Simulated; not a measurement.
For HgF (I4/mmm, No. 139; mercury(I) fluoride, Hg₂F₂, in the calomel structure), LDA (PAW) gives:

```
Quantity              Result
------------------  --------
lattice constant a   3.536 Å
c axis length       10.886 Å
```

Task: What does r²SCAN (PAW) give for the same quantities?

Result: 
- lattice constant a: 3.672 Å (goes up by 3.8 %)
- lattice parameter c: 10.969 Å (rises by 0.8 %)

Changes are worked out from the printed values.

Unless a cell is named, each level is at its own relaxed cell (LDA 17.02, r²SCAN 18.49 Å³/atom).

Levels without +SOC leave out spin–orbit coupling, which shifts energies and cells of such heavy elements.

Caveats: the relaxation could not lower the start's symmetry, so the cell can be a saddle point above a distorted one (LDA, r²SCAN). The program's density-functional and Hartree–Fock values are scalar-relativistic unless marked +SOC, with PAW data made under PBE.
